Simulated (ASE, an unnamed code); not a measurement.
A thermal frame of MgF2 (rutile type), cell Mg32F64, with the crystal as the starting point [in the CHGNet run: it stayed crystalline; mean temperature 784 K (target 770 K); density 2.93 g/cm³, volume +9 % from the start crystal's; mean pressure 0.4 GPa against a target of 0], from MD with the machine-learned potential CHGNet 0.3.0 in ASE at 770 K. DFT level: PBE (plane waves, PAW; the unnamed code).

```yaml
plane_wave_cutoff: 420 eV
k-points: Γ only
Fermi-Dirac width: 0.066 eV
spin: not polarised; no spin-orbit coupling
```

A check of the k-sampling: on the last frame of the same run a denser mesh moved the PBE forces by 0.001 eV/Å rms, the static pressure by -0.01 GPa and the free energy by 0 meV/atom.

```
CELL_PARAMETERS angstrom
      9.49905     0.00000     0.00000
      0.00000     9.48623     0.00000
      0.00000     0.00000    12.54291
ATOMIC_POSITIONS crystal
  Mg 0.03018 0.99737 0.99938
  Mg 0.26593 0.21712 0.09930
  F  0.17064 0.14144 0.98273
  F  0.41494 0.04841 0.09475
  F  0.11035 0.36681 0.10839
  F  0.37377 0.30302 0.97567
  Mg 0.01567 0.00359 0.23072
  Mg 0.27721 0.21530 0.34799
  F  0.18351 0.10060 0.23248
  F  0.42433 0.05121 0.36580
  F  0.11620 0.36899 0.35430
  F  0.37398 0.31997 0.22513
  Mg 0.03830 0.99112 0.49020
  Mg 0.30054 0.23558 0.61005
  F  0.18671 0.15160 0.47513
  F  0.42695 0.06080 0.60201
  F  0.13689 0.37544 0.60539
  F  0.36929 0.34608 0.47291
  Mg 0.02737 0.99116 0.73191
  Mg 0.26524 0.23371 0.84911
  F  0.17642 0.13947 0.72165
  F  0.42020 0.08241 0.82636
  F  0.13315 0.38368 0.85154
  F  0.36992 0.34495 0.73100
  Mg 0.00093 0.49491 0.97493
  Mg 0.25618 0.74174 0.10987
  F  0.16466 0.63162 0.94956
  F  0.42581 0.58484 0.09723
  F  0.07277 0.85005 0.11286
  F  0.36031 0.82392 0.98513
  Mg 0.01144 0.46081 0.23478
  Mg 0.27936 0.73148 0.35860
  F  0.19305 0.63512 0.24103
  F  0.43739 0.56456 0.35392
  F  0.13383 0.87562 0.36569
  F  0.36530 0.84083 0.23020
  Mg 0.04314 0.46433 0.49096
  Mg 0.29448 0.71794 0.61123
  F  0.18679 0.61710 0.47539
  F  0.44808 0.59472 0.59402
  F  0.12616 0.89415 0.62522
  F  0.37994 0.80343 0.49315
  Mg 0.03757 0.49395 0.71920
  Mg 0.27250 0.74897 0.84236
  F  0.17155 0.65231 0.72697
  F  0.43645 0.60386 0.84232
  F  0.11465 0.89476 0.86914
  F  0.37777 0.82644 0.71891
  Mg 0.51298 0.98528 0.97656
  Mg 0.75652 0.23052 0.10253
  F  0.66202 0.13539 0.97538
  F  0.88096 0.05071 0.10439
  F  0.61408 0.37337 0.10208
  F  0.87500 0.31061 0.97770
  Mg 0.53355 0.96971 0.22862
  Mg 0.75633 0.22186 0.34545
  F  0.64541 0.14901 0.22803
  F  0.92679 0.08458 0.36504
  F  0.63672 0.38041 0.33842
  F  0.86707 0.30435 0.21845
  Mg 0.53054 0.95996 0.47940
  Mg 0.77492 0.21216 0.59764
  F  0.67556 0.11552 0.47903
  F  0.93633 0.05658 0.60703
  F  0.64234 0.38663 0.60179
  F  0.87760 0.32242 0.47884
  Mg 0.53072 0.98261 0.72965
  Mg 0.75400 0.24106 0.84694
  F  0.67461 0.11094 0.70991
  F  0.93850 0.09576 0.85200
  F  0.62636 0.40504 0.86671
  F  0.87958 0.33787 0.73944
  Mg 0.51588 0.50170 0.97588
  Mg 0.80918 0.74085 0.09978
  F  0.68749 0.60104 0.99332
  F  0.93663 0.56471 0.10859
  F  0.64472 0.86332 0.08909
  F  0.88762 0.82840 0.96753
  Mg 0.53667 0.47009 0.21972
  Mg 0.79181 0.72889 0.35214
  F  0.72327 0.63546 0.22198
  F  0.92841 0.56457 0.35592
  F  0.62829 0.86599 0.37010
  F  0.87187 0.84230 0.25177
  Mg 0.53792 0.49441 0.47541
  Mg 0.78341 0.72792 0.60700
  F  0.68340 0.62952 0.47226
  F  0.92663 0.57854 0.60180
  F  0.63091 0.86446 0.61138
  F  0.89938 0.82324 0.48060
  Mg 0.52615 0.48200 0.72656
  Mg 0.77120 0.72754 0.85240
  F  0.68074 0.64186 0.73203
  F  0.91942 0.55981 0.83574
  F  0.61205 0.89626 0.85403
  F  0.88611 0.82459 0.73329
```

Forces from the machine-learned potential CHGNet 0.3.0 on some atoms (eV/Å):

```tsv
atom	Fx Fy Fz
F9	0.607 1.066 -0.599
F35	-0.340 0.840 0.000
F53	-0.133 0.243 -0.377
F66	-0.282 -0.381 0.244
Mg67	-0.606 -1.449 -1.288
F75	0.971 1.532 -0.456
Mg86	0.397 0.203 -0.404
Mg91	0.647 0.687 -0.075
F93	-0.392 -0.578 -0.180
F95	0.555 -0.823 0.504
```

Give the DFT forces on the same atoms (eV/Å), the static pressure (no kinetic part), the Kohn-Sham gap at the supercell's Γ point.


```
atom              Fx Fy Fz
----  --------------------
F9      0.575 1.083 -0.846
F35     -0.328 0.904 0.024
F53    -0.142 0.264 -0.441
F66    -0.338 -0.417 0.267
Mg67  -0.632 -1.573 -1.366
F75     1.108 1.646 -0.540
Mg86    0.478 0.292 -0.473
Mg91    0.728 0.828 -0.065
F93   -0.457 -0.652 -0.216
F95     0.501 -0.821 0.500
```
- static pressure (no kinetic part): -0.92 GPa
- Kohn-Sham gap at the supercell's Γ point: 5.62 eV
